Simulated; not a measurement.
```
CELL_PARAMETERS angstrom
      0.01439     2.96642     2.94400
      3.03415     0.01576     2.94264
      3.10309     3.03400    -0.05318
ATOMIC_POSITIONS crystal
  Sn 0.00000 0.00000 0.00000
  Se 0.50000 0.50000 0.50000
```

No spin polarisation.

The values are results of plane-wave PAW DFT at the PBE level (unnamed code 420 eV), no SOC, earlier PAW set, not measurements. k-mesh 9×9×9 (Γ-centred); smearing 0.05 eV (Fermi–Dirac).

What is the computed pressure (mean of the normal stresses, compression positive)?

1.2 GPa.

Predict the space group.

P-1 (No. 2).

The cells carry an imposed strain or load. Whether these cells are dynamically stable was not tested. The cell was made from SnSe in the rock salt structure (space group Fm-3m, No. 225) by this change: strain tensor (xx, yy, zz, yz, xz, xy) = (+1.03, −1.25, −1.99, −0.86, −0.90, +1.38) %.
